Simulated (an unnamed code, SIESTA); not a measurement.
A SIESTA input for a self-consistent single point of a sheet of PtSe2 (3 atoms in the cell) (DFT, LDA PW92, numerical atomic orbitals TZP, PseudoDojo LDA standard norm-conserving potentials (rewritten from UPF to PSML)):

```
# files in the folder: Pt.psml Se.psml (PseudoDojo LDA standard)
SystemName  PtSe2
SystemLabel PtSe2

NumberOfAtoms                3
NumberOfSpecies              2
%block ChemicalSpeciesLabel
  1 78 Pt
  2 34 Se
%endblock ChemicalSpeciesLabel
LatticeConstant              1.0 Bohr
%block LatticeVectors
     6.817916429    0.000000000    0.000000000
    -3.408958214    5.904488961    0.000000000
     0.000000000    0.000000000   32.091400858
%endblock LatticeVectors
AtomicCoordinatesFormat      Ang
%block AtomicCoordinatesAndAtomicSpecies
     0.000000000    0.000000000    8.491019000  1
    -0.000001804    2.083015042    9.982041936  2
     1.803944804    1.041505958    6.999996064  2
%endblock AtomicCoordinatesAndAtomicSpecies

XC.functional                LDA
XC.authors                   PW92
PAO.BasisSize                TZP
PAO.EnergyShift              0.01 Ry
MeshCutoff                   300 Ry
%block kgrid.MonkhorstPack
    7   0   0  0.0
    0   7   0  0.0
    0   0   1  0.0
%endblock kgrid.MonkhorstPack
OccupationFunction           MP
OccupationMPOrder            0
ElectronicTemperature        0.1 eV

MaxSCFIterations             150
SCF.Mixer.Method             Pulay
SCF.Mixer.Weight             0.2
SCF.Mixer.History            6
SCF.DM.Tolerance             1.0E-05
Diag.ParallelOverK           true
WriteForces                  true
```

**Question.** Write the same calculation as an input for the unnamed code.

**Answer.** One input that does it (others would too):

Unnamed-code input:
```yaml
crystal:
  lattice:
    - [3.607886, 0.000000, 0.000000]
    - [-1.803943, 3.124521, 0.000000]
    - [0.000000, 0.000000, 16.982038]
  atoms:
    - { symbol: Pt, position: [0.000000, 0.000000, 0.500000] }
    - { symbol: Se, position: [0.333333, 0.666667, 0.587800] }
    - { symbol: Se, position: [0.666667, 0.333333, 0.412200] }
basis:
  ecutwfc: 420.0
kpoints:
  mp_grid:
    grid: [7, 7, 1]
hamiltonian:
  xc: lda
  pseudopotentials:
    paw: { folder: ./paw }
    kind: paw
scf:
  occupations:
    method: gaussian
    width: 0.1
output:
  forces: true
  eigenvalues: true
  stress: true
```

Basis settings and potentials, where a program has them, do not carry over. This input uses DFT, LDA (PW92), plane waves, PAW files made with PBE. LDA parametrisations can differ slightly between programs.

The starting cell was generated: these elements placed on a structure prototype, without a prior relaxation; it need not be a known phase or ordering of this composition. Its lattice was rescaled in the plane by a random factor within 2.5 % of one.
